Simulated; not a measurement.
## What biaxial strain −0.86 %, plane normal [001], relaxed out of plane does to TiTe2

Base system: TiTe₂ in the CdI2 type structure (space group P-3m1, No. 164; a = 3.6178 Å, c = 6.2248 Å; layered, stacked along the Cartesian z axis). Axes: x lies along a and z along c of the hexagonal cell.

The change: biaxial strain −0.86 %, plane normal [001], relaxed out of plane (Cartesian); in-plane vectors clamped, the third vector and the atoms free.

Calculations: PBEsol-D3(BJ), no spin-orbit coupling. k-mesh 15×15×8 (Γ-centred); smearing 0.05 eV (Fermi–Dirac).

- Space group: P-3m1 (No. 164) (base P-3m1 (No. 164))
- Shortest interatomic distance: 2.707 Å (base 2.712 Å)
- Pressure (mean of the normal stresses, compression positive): 0.7 GPa (base 0.0 GPa)
- Band gap: zero (base zero)
- Out-of-plane strain: +0.60 % (rough)
- Mean in-plane stress (compression positive): +1.0 GPa (rough)

Final structure (turned so that z lies along the plane normal):

```yaml
crystal:
  lattice:
    - [3.58664, 0.00000, 0.00000]
    - [1.79332, 3.10612, 0.00000]
    - [0.00000, 0.00000, 6.26206]
  atoms:
    - { symbol: Ti, position: [0.00000, 0.00000, 0.00000] }
    - { symbol: Te, position: [0.33333, 0.33333, 0.27840] }
    - { symbol: Te, position: [0.66667, 0.66667, 0.72160] }
```

Without a gap, meshes like the base's 15×15×8 leave anisotropic stresses uncertain by several tenths of a GPa, and small strain energies with them. Stability against distortions was not tested. The final runs are not spin-polarised.
